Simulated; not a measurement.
Functionals compared on the (100) surface of rock-salt TaC, Mo on all Ta sites of the top plane (bottom of the slab: a bare face, its two planes held), in the program (plane waves, PAW). The structure was relaxed with PBE; the other rows are single points on it. Cutoff 420 eV (500 eV for r2SCAN).

Set-up: 12 atoms, 11.1 Å thick at the start; mesh 12x12x1; 0.1 eV smearing; dipole correction on; 4 atoms held, the rest relaxed; symmetry of the start imposed; no spin, no spin-orbit, no U. In PBE it lies 0.12 eV a 1x1 cell over the lowest computed structure of the same composition (Mo on all Ta sites of the second plane). These notes are the PBE run's.

| functional | work function of the top face (eV) | rough cost of the single point |
|---|---|---|
| PBE | 4.21 | – |
| RPBE | 4.05 | about 30 core-seconds (a rough figure) |
| r2SCAN | 4.19 | about 70 core-seconds (a rough figure) |

The program is an electronic-structure code.
